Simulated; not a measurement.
Input and output of a self-consistent single point for Tl (P-3m1, 2 atoms in the cell) (unnamed code).

Level of theory: PBE (plane waves, PAW; the unnamed code).

The change in words: lattice scaled by 0.98; basis.ecutwfc: 30.9 Ry → 46.3 Ry. Reference geometry:
```xyz
2
Lattice="1.7248 -2.9875 0.0000 1.7248 2.9875 0.0000 0.0000 0.0000 5.5034" Properties=species:S:1:pos:R:3 pbc="T T T"
Tl     1.7248     0.9958     1.4259
Tl     1.7248    -0.9958     4.1276
```

Reference input (self-consistent single point, DFT, PBE, plane waves, default PAW files): basis.ecutwfc = 30.9 Ry; kpoints.mp_grid.grid = 11 11 6; hamiltonian.xc = pbe; hamiltonian.pseudopotentials = {kind: paw} (the program's default PAW files); scf.occupations.method = gaussian; scf.occupations.width = 0.0073 Ry. This run's input differs from it in these lines:

Unnamed-code input:
```diff
@@ -3,5 +3,5 @@
   lattice:
-    - [1.724810, -2.987459, 0.000000]
-    - [1.724810, 2.987459, 0.000000]
-    - [0.000000, 0.000000, 5.503440]
+    - [1.690314, -2.927710, 0.000000]
+    - [1.690314, 2.927710, 0.000000]
+    - [0.000000, 0.000000, 5.393371]
   atoms:
@@ -10,3 +10,3 @@
 basis:
-  ecutwfc: 30.9 Ry
+  ecutwfc: 46.3 Ry
 kpoints:
```

The program printed (abridged):

```
SCF iter   1: F=—  HF=-22888.146848 eV  |F-HF|=—  |Δ(HF+E_count)|=         —  Δρ=7.22e-4  dr2=2.77e-4  ethr=1.77e-3  ⟨swp⟩=6.0  Hψ=7368  notcnv=0
all-band conjugate gradients solve this SCF's bands
preconditioner: auto → Kerker (q_TF=auto, 2.420 Å⁻¹)
SCF iter   2: F=—  HF=-22888.145352 eV  |F-HF|=—  |Δ(HF+E_count)|=   1.50e-3  Δρ=4.93e-4  dr2=1.46e-4  ethr=1.07e-6  ⟨swp⟩=2.1  Hψ=2955  notcnv=0
SCF iter   3: F=—  HF=-22888.145387 eV  |F-HF|=—  |Δ(HF+E_count)|=   3.54e-5  Δρ=1.05e-4  dr2=4.65e-6  ethr=5.60e-7  ⟨swp⟩=2.9  Hψ=2440  notcnv=0
SCF iter   4: F=—  HF=-22888.145382 eV  |F-HF|=—  |Δ(HF+E_count)|=   4.82e-6  Δρ=5.49e-5  dr2=7.93e-7  ethr=1.79e-8  ⟨swp⟩=2.4  Hψ=2501  notcnv=0
iter 5 did not close the SCF: its close was put off for the readings that it lacked (scf_convergence_deferred on its scf_iter line)
SCF iter   5: F=-22888.145383 eV  HF=-22888.145383 eV  |F-HF|=1.00e-9  |Δ(HF+E_count)|=   6.84e-7  Δρ=7.48e-6  dr2=3.77e-8  ethr=3.05e-9  ⟨swp⟩=2.6  Hψ=2474  notcnv=0
SCF iter   6: F=-22888.145383 eV  HF=-22888.145383 eV  |F-HF|=1.61e-9  |Δ(HF+E_count)|=   8.96e-9  Δρ=1.84e-6  dr2=1.74e-9  ethr=1.45e-10  ⟨swp⟩=2.6  Hψ=4723  notcnv=0
SCF 1 converged in 6 iterations: F = -22888.145383 eV  dr2 = 1.74e-9
Free energy (F): -22888.145383 eV
Internal energy: -22888.139294 eV  (E = F + TS)
E sigma→0 (E₀):  -22888.142339 eV
Entropy (-TS):   -0.006088 eV (-3.044 meV/atom)
Fermi energy:    11.412894 eV
--- Forces (eV/Å), atoms counted from 1 ---
  atom   1  Tl    -0.00000000    -0.00000000    -0.18385451
  atom   2  Tl     0.00000000     0.00000000     0.18385451
--- Stress (GPa, compression-positive) ---
        6.366207      -0.000000       0.000000
       -0.000000       6.366207       0.000000
        0.000000       0.000000       7.313483
  P = ⅓ Tr σ = 6.6820 GPa (66.820 kbar)
  The stress holds the Pulay correction. Without it, at fixed plane waves, as pw.x and ABINIT print it: P = 6.6801 GPa
```

The run converged in 6 iterations. Against the reference run the free energy goes up by 51.0 meV/atom, the pressure goes from 3.57 to 6.68 GPa and the largest force goes from 0.145 to 0.184 eV/Å.

The starting cell has typed, rounded lattice constants, without a prior relaxation at this level. Its lattice was rescaled by up to half a per cent. One atom was moved a little off its site on purpose. For this run, on top of that: lattice scaled by 0.98. The unnamed code's pressure includes its estimate of the finite-basis (Pulay) stress.
